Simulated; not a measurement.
**Mg2FeH6 (space group Fm-3m, No. 225)**

```xyz
9
Lattice="0.0000 3.1720 3.1720 3.1720 0.0000 3.1720 3.1720 3.1720 0.0000" Properties=species:S:1:pos:R:3 pbc="T T T"
Mg     1.5860     1.5860     1.5860
Mg     4.7580     4.7580     4.7580
Fe     0.0000     0.0000     0.0000
H      3.1720     4.7936     3.1720
H      3.1720     1.5504     3.1720
H      1.5504     3.1720     3.1720
H      4.7936     3.1720     3.1720
H      3.1720     3.1720     4.7936
H      3.1720     3.1720     1.5504
```

Computed with DFT with PBEsol, PAW potentials and a 420 eV plane-wave cutoff, spin-orbit coupling left out. Settings: 9×9×9 k-points, 0.05 eV Fermi–Dirac smearing.

* **Volume per atom**: 7.09 Å³
* **Density**: 2.87 g/cm³
* **Band gap**: 1.80 eV, direct at X
* **Electron mass**: 0.64, 0.64, 2.9 mₑ
* **Total energy**: -930.006 eV/atom (σ→0; compares only within this code and set-up)

Effective masses come from finite differences of ±0.01 Å⁻¹. Relaxations keep the symmetry of their start, so a distortion to a lower symmetry or another phase is not found. In one run the seeded moments were lost during the SCF.
